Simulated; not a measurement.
The reference is Y in the hcp (Mg type) structure (space group P6_3/mmc, No. 194; a = 3.6826 Å, c = 5.6985 Å).

Structures relaxed with r2SCAN/PAW, no spin-orbit coupling.

Base:

Simulated powder pattern, Mo Kα, λ = 0.71073 Å (kinematic, ideal powder, no thermal factors, no anomalous dispersion; the 14 strongest lines at most, above 2 %, up to 2θ = 40°):

| 2θ (°) | I/Imax (%) | hkl |
|---|---|---|
| 12.80 | 23 | (100) |
| 14.33 | 24 | (002) |
| 14.67 | 100 | (101) |
| 19.26 | 16 | (102) |
| 22.26 | 22 | (110) |
| 25.15 | 23 | (103) |
| 26.57 | 26 | (112) |
| 26.76 | 19 | (201) |
| 29.59 | 4.6 | (202) |
| 33.83 | 9.1 | (203) |
| 35.08 | 16 | (211) |
| 36.77 | 9.3 | (114) |
| 37.34 | 4.4 | (212) |
| 38.67 | 5.9 | (105) |

One thing is altered: Sc replaces 75.0 % of the Y, ordered in a cell of 8 atoms (starting symmetry Pmma) and fully relaxed.

Starting cell:

```yaml
crystal:
  lattice:
    - [-3.43074, 0.00000, 0.00000]
    - [0.00000, 0.00000, -5.30880]
    - [0.00000, -11.88445, 0.00000]
  atoms:
    - { symbol: Sc, position: [0.00000, 0.25000, 0.83333] }
    - { symbol: Sc, position: [0.50000, 0.25000, 0.58333] }
    - { symbol: Y, position: [0.00000, 0.25000, 0.33333] }
    - { symbol: Sc, position: [0.50000, 0.25000, 0.08333] }
    - { symbol: Sc, position: [0.50000, 0.75000, 0.91667] }
    - { symbol: Y, position: [0.00000, 0.75000, 0.66667] }
    - { symbol: Sc, position: [0.50000, 0.75000, 0.41667] }
    - { symbol: Sc, position: [0.00000, 0.75000, 0.16667] }
```

### Question
Where do the lines fall after the change?

### Answer

Simulated powder pattern, Mo Kα, λ = 0.71073 Å (kinematic, ideal powder, no thermal factors, no anomalous dispersion; the 14 strongest lines at most, above 2 %, up to 2θ = 40°):

```
2θ (°)  I/Imax (%)    hkl
------  ----------  -----
8.39           8.4  (101)
13.80           24  (012)
13.82           12  (004)
15.32           36  (200)
15.79          100  (112)
15.81           50  (104)
20.68           23  (212)
24.01          9.9  (020)
24.04           19  (016)
26.98           31  (304)
28.60           11  (220)
28.63           22  (216)
28.87           16  (124)
28.91          7.9  (108)
```

The indices refer to each structure's own conventional cell; one index is shown for lines that coincide. The space group is now Pmma (No. 51).

These are small ordered cells, not random alloys; other orderings at the same x differ. No phonon test of stability was made. The final runs are not spin-polarised. YSc3 has a high density of states at the Fermi level and may be magnetic at this level.
